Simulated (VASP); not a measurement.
GaSb: energy against volume

GaSb (zinc blende, F-43m, 28.754 Å³/atom and stress up to 0.22 GPa in the relaxed cell, cube axes along x, y and z) under an equal strain ε along all three axes. r2SCAN in VASP (plane waves, PAW), 480 eV, 10×10×10 Γ-centred mesh, Gaussian smearing 0.05 eV; ions are relaxed, or left where forces stay under 0.02 eV/Å, within the symmetry of each cell.

Here V stands for volume and E for E less E0.

```csv
volume (Å³/atom),E less E0 (meV/atom),pressure (GPa)
26.243,?,?
27.063,21.34,4.03
27.479,12.24,2.98
27.900,5.73,1.98
28.324,1.71,1.07
28.754,0.00,0.22
29.187,0.48,-0.57
29.625,3.02,-1.30
30.067,7.54,-1.97
30.513,13.88,-2.57
```

Problem. Using the third-order Birch-Murnaghan form, a cubic in V^(-2/3), estimate the missing E at V = 26.243 from the other rows, showing the fit.

Solution. With u = V^(-2/3) - 0.1066, the rows have u = 0.0043386, 0.0032161, 0.0021086, 0.0010210, -0.0000547, -0.0011110, -0.0021534, -0.0031795, -0.0041898. Least squares gives E = 0.026 + 660.1·u + 963082·u² + 3914880·u³. Residuals (row less fit): 0.002, -0.001, -0.007, 0.002, 0.007, 0.004, -0.011, 0.003, 0.001; standard error 0.007 (degrees of freedom: 5). Its minimum lies at u = -0.0003434, so V0 = (0.1062566)^(-3/2) = 28.87. There d²E/du² = 1918000, so B0 = (4/9) × 28.87^(-7/3) × 1918000 × 0.160218 = 53.4 GPa (the last factor turns the table's units into GPa). At the withheld row, u = 0.0066377, so E = 0.026 + 660.1 × 0.0066377 + 963082 × 0.0066377² + 3914880 × 0.0066377³ = 47.985 meV/atom. The calculation gives 47.83 meV/atom, 0.155 meV/atom below the prediction (0.3 % of the range of E in the table). The row lies outside the fitted rows, so this is an extrapolation. From the scatter of the fitted rows alone, a prediction at this place has a standard error of 0.035 meV/atom, so the miss is 4.4 times that.

This level leaves no gap over 0.05 eV at strain 2.00 %. Spin-orbit coupling is left out, which can shift these values for the heavy elements here. Other structures, which can take over under pressure, weren't tried. The same form fitted to the pressure column gives B0' = 4.9. Rows are the converged runs of the series near zero and its far end; series whose fitted rows scatter by over a few per cent of the range, as at a crossing or softening among them, aren't shown in this form.
